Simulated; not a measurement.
# Effect of uniaxial strain ε_zz = +1.70 % on hypothetical diamond Sc

The reference is Sc in the diamond structure (space group Fd-3m, No. 227; a = 6.293 Å; a hypothetical phase, not in the database extracts checked; relaxed with 0.1 eV smearing). Axes: x, y, z lie along the cube axes.

One thing is altered: the cell is stretched by 1.70 % along z with no lateral relaxation; the atoms relax in the strained cell.

The values are results of PBEsol/PAW, no spin-orbit coupling, not measurements. k-mesh 16×16×16 (Γ-centred); smearing 0.1 eV (Fermi–Dirac).

```json
[
 {"quantity": "volume per atom", "base": "31.15 Å³", "changed": "31.68 Å³", "shift": "+0.53 Å³"},
 {"quantity": "space group", "base": "Fd-3m (No. 227)", "changed": "I4_1/amd (No. 141)", "shift": "–"},
 {"quantity": "energy relative to the base (free energy F)", "base": "0 meV/atom", "changed": "-0.9 meV/atom", "shift": "-0.9 meV/atom"},
 {"quantity": "pressure (mean of the normal stresses, compression positive)", "base": "0.0 GPa", "changed": "-0.2 GPa", "shift": "-0.2 GPa"},
 {"quantity": "band gap", "base": "zero", "changed": "zero", "shift": "–"},
 {"quantity": "stress (xx, yy, zz, yz, xz, xy; compression positive)", "base": "–", "changed": "(-0.6, -0.6, 0.5, 0.0, 0.0, 0.0) GPa", "shift": "–"}
]
```

Final structure:

```yaml
crystal:
  lattice:
    - [0.00000, 3.14645, 3.19994]
    - [3.14645, 0.00000, 3.19994]
    - [3.14645, 3.14645, 0.00000]
  atoms:
    - { symbol: Sc, position: [0.25000, 0.25000, 0.25000] }
    - { symbol: Sc, position: [0.00000, 0.00000, 0.00000] }
```

Whether these cells are dynamically stable was not tested. The final runs are not spin-polarised. Under uniaxial strain ε_zz = +1.70 % the free energy falls and the zz stress has the sign that drives further stretching, while the atoms stay on their symmetry-fixed sites: at 0.1 eV smearing the cell is elastically unstable against this strain. The energy extrapolated to zero smearing rises slightly instead, so the instability may not survive at smaller smearing. Sc has a high density of states at the Fermi level and may be magnetic at this level.
